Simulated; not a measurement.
Take ZrO$_{2}$ (space group P4_2/nmc, No. 137; a = 3.621 Å, c = 5.284 Å) as the base. Axes: x, y, z lie along a, b, c of the conventional cell.

It is then changed as follows: the cell is stretched by 2.10 % along y with no lateral relaxation, atoms relaxed at fixed cell.

Levels (PAW, earlier PAW set): PBE (420 eV, without spin-orbit coupling); r2SCAN (500 eV, no spin-orbit coupling).

The geometry is relaxed with PBE.

- PBE pressure = -3.91 GPa
- PBE smallest direct gap = 4.03 eV
- PBE band gap = 3.87 eV

Problem. Predict the pressure, smallest direct gap and band gap from r2SCAN.

Solution. The pressure drops by 3.95 GPa (-3.91 GPa → -7.86 GPa); the smallest direct gap increases by 0.54 eV to 4.57 eV; the band gap grows by 0.53 eV to 4.40 eV.

Single points use the geometry relaxed with PBE. Their cutoffs differ, which shifts pressures a little. The cells carry an imposed strain or load. Stability against distortions was not tested. This is not the structure that ZrO2 has at room temperature and ambient pressure.
